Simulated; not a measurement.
Abridged output:

```
Relaxation: its limit of steps is 50 (relax.max_steps)
Pseudopotential: P, paw, valence charge 5
Pseudopotential: Ga, paw, valence charge 13
Crystal: 2 atoms, lattice volume = 41.857 Å³
Basis set: ecut = 420 eV, 869 PW (Γ), exchange–correlation on 54×54×54 points (8 copies of the dense FFT grid, shifted against one another)
Bands: 13, of which v1, the nominal top of the filled ones, is band 9 counted from 1 (8 counted from 0)
Symmetry: 8 space group operations
k-points: 102 of 1000 (time reversal used)
Functional: x = pbe(κ = 0.804, μ = 0.2195149727645171), c = pbe(β = 0.06672455060314922)
SCF iter   1: F=—  HF=-4539.702988 eV  |F-HF|=—  |Δ(HF+E_count)|=         —  Δρ=4.51e-2  dr2=6.77e-1  ethr=3.10e-3  ⟨swp⟩=6.4  Hψ=9161  notcnv=0
SCF iter   2: F=—  HF=-4539.571802 eV  |F-HF|=—  |Δ(HF+E_count)|=   1.31e-1  Δρ=2.12e-2  dr2=1.02e-1  ethr=3.10e-3  ⟨swp⟩=2.1  Hψ=2639  notcnv=0
SCF 1 converged in 8 iterations: F = -4539.564452 eV  dr2 = 1.92e-11
relax step   1: F+E_penalty+E_count = -4539.56445179 eV  Δ(F+E_penalty+E_count) = +0.000e0 eV  max|allowed force component| = 4.857e-17 eV/Å  Δτ_max = 0.0000 Å  (8 SCF iters, accepted)
SCF converged after 8 iterations
Free energy (F): -4539.564452 eV
Internal energy: -4539.564452 eV  (E = F + TS)
E sigma→0 (E₀):  -4539.564452 eV
Fermi energy:    7.427971 eV
--- Forces (eV/Å), atoms counted from 1 ---
  atom   1  P      0.00000000     0.00000000     0.00000000
  atom   2  Ga     0.00000000     0.00000000     0.00000000
--- Stress (GPa, compression-positive) ---
       -0.342641       0.000000       0.000000
        0.000000      -0.138202       0.000000
        0.000000       0.000000      -0.138202
  P = ⅓ Tr σ = -0.2063 GPa (-2.063 kbar)
--- Relaxed structure (1 steps of the walk, 1 accepted, 0 SCFs on fresh bases) ---
  atoms:
    - { symbol: P, position: [0.7499999999999998, 0.75, 0.7500000000000001] }
    - { symbol: Ga, position: [0.0, 0.0, 0.0] }
```

Question: What was computed, and what are the main results?

Answer: GaP, 2 atoms in the cell, with PBE (PAW, no spin-orbit coupling), earlier PAW set. The last SCF converged to F = -4539.564452 eV, or -2269.7822 eV per atom, at a pressure of -0.21 GPa. The total energy compares only with runs of the same code, potentials and settings.

The cells carry an imposed strain or load. No phonon test of stability was made. The cell was made from GaP in the zinc blende structure (space group F-43m, No. 216) by this change: uniaxial strain ε_xx = +0.28 %.

Keys are those of the program.
